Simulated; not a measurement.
**HgTe (P3₂21, No. 154, 6 atoms in the cell; start mp-1071269; a measured phase of this formula has another space group): properties by level of theory**

```
level (code)           lattice constant a (Å)  lattice parameter c (Å)
---------------------  ----------------------  -----------------------
PBE-D3(BJ)                     4.521                   10.254
PBE-D4                         4.521                   10.246
r²SCAN                         4.668                   10.391
r²SCAN+rVV10                   4.558                   10.282
```

Caveats: the relaxation could not lower the start's symmetry, so the cell can be a saddle point above a distorted one (PBE-D3(BJ), PBE-D4, r²SCAN, r²SCAN+rVV10). The program's density-functional and Hartree–Fock values are scalar-relativistic unless marked +SOC, with PAW data made under PBE.

Computed values are for the static lattice.

A start named mp-… is a Materials Project structure, which need not be a measured phase.

The program is a quantum-chemistry and plane-wave code.
